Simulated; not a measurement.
Defect: Al vacancy in Al2Au (Fm-3m), neutral cell. The step: one Al atom jumps into the vacancy from a nearby Al site; the atom moves 2.93 Å along (0.00, 0.48, 0.00) of the unit cell; the moving atom starts with neighbours 2 Al at 3.02, 2 Al at 3.03, Al at 3.08; 2 Au at 2.60, 2 Au at 2.66 Å and ends with 2 Al at 3.02, 2 Al at 3.03, Al at 3.08; 2 Au at 2.60, 2 Au at 2.66 Å. A PBE band (plane-wave PAW, a 2×2×3 k-point mesh shifted by half a step, 48 host sites, 17 SCF runs with any check of the saddle's order, static, no finite-size correction) gives a forward barrier of 0.94 eV. The saddle point's order was not checked, and it lies on a symmetry element of the cell, where a band can be held. Forms of the defect that were not tried may lie lower.

Single points at the band's start and saddle point can refine it. Rough cost of one point, in units of the band's mean SCF on the same machine:

| Level | Cost of one point |
|---|---|
| PBE, a 3×3×5 k-point mesh shifted by half a step | about 4 |
| r2SCAN at 500 eV, a 2×2×3 k-point mesh shifted by half a step | under 2 |

**Question.** Which of these move the barrier by more than 0.1 eV, and how far does each move it?

**Answer.** Not one does. PBE, a 3×3×5 k-point mesh shifted by half a step: +0.02 eV; r2SCAN at 500 eV, a 2×2×3 k-point mesh shifted by half a step: +0.07 eV. Each functional is compared with PBE at the same k-points.

The program is a code for electronic structure.
